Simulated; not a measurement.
Consider Ag3SI in the anti-perovskite structure (space group Pm-3m, No. 221; a = 4.8687 Å).

The change: a negative pressure, −2 GPa.

Levels (PAW): PBEsol (420 eV, scalar-relativistic without spin-orbit coupling); PBEsol+SOC (420 eV, spin-orbit coupling included).

The geometry is relaxed with PBEsol.

| Item | Value |
|---|---|
| PBEsol smallest direct gap | 0.94 eV |
| PBEsol lowest conduction level above the VBM at special points | Γ 0.62 eV; M 0.94 eV; X 2.54 eV; R 4.88 eV |
| PBEsol gap character | indirect, M → Γ |

With PBEsol+SOC at the same geometry, the smallest direct gap falls by 0.189 eV, from 0.94 eV to 0.76 eV; the lowest conduction level above the VBM at special points changes from Γ 0.62 eV; M 0.94 eV; X 2.54 eV; R 4.88 eV to Γ 0.44 eV; M 0.76 eV; X 2.35 eV; R 4.39 eV; the gap character stays indirect, M → Γ.

Single points use the geometry relaxed with PBEsol. The spin-orbit shifts are approximate. Spin-orbit coupling, missing from the scalar runs, can matter with I. Load acts through the strain it causes; cell and atoms are relaxed under it. No phonon test of stability was made.
